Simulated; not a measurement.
Results of PBEsol (plane waves, PAW) for antiferromagnetic (type II) rock-salt FeO.

Numerical settings: plane-wave cutoff 520 eV, 14×14×14 k mesh, Fermi–Dirac smearing 0.01 eV, spin-polarised with opposed moments, scalar-relativistic PAW data made under PBE.

Properties against volume:

Shape and atoms are relaxed at each volume.

| V (Å³/atom) | P (GPa) | c (Å) | a (Å) |
|---|---|---|---|
| 8.837 | 8.37 | 8.158 | 2.739 |
| 9.021 | 3.98 | 8.167 | 2.766 |
| 9.205 | 0.00 | 8.175 | 2.793 |
| 9.389 | -3.62 | 8.184 | 2.819 |
| 9.573 | -6.90 | 8.194 | 2.845 |

Note: this level leaves the solid without a gap, although one is measured.

The program is a first-principles code.
